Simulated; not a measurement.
Functionals compared on H on the unreconstructed (0001) surface of MoP (top plane P), one in a 2x2 cell, started at the site 'bridge P-P (span 3.2 Å)', in the program (plane waves, PAW). The structure was relaxed with PBE; the other rows are single points on it, each with its references at the same level. Adsorption energies are against half an H2 molecule; positive means unbound against it. Cutoff 420 eV (500 eV for r2SCAN).

Model: 29-atom slab, 9.6 Å thick at the start under the adsorbate (thin: gaps and levels are the slab's own), 5x5x1 mesh, Fermi-Dirac 0.1 eV, dipole correction, 12 atoms held, the rest relaxed; symmetry of the start imposed, which keeps H midway between two P atoms, so this need not be a stable site; no spin, no spin-orbit, no U, no dispersion correction.

```json
[
 {"functional": "PBE", "adsorption energy (eV)": "0.22", "work function of the top face (eV)": "5.53", "change of the work function (eV)": "-0.03", "rough cost of the single point": "–"},
 {"functional": "RPBE", "adsorption energy (eV)": "0.35", "work function of the top face (eV)": "5.45", "change of the work function (eV)": "-0.03", "rough cost of the single point": "very roughly 3 core-minutes"}
]
```

The program is an electronic-structure code.
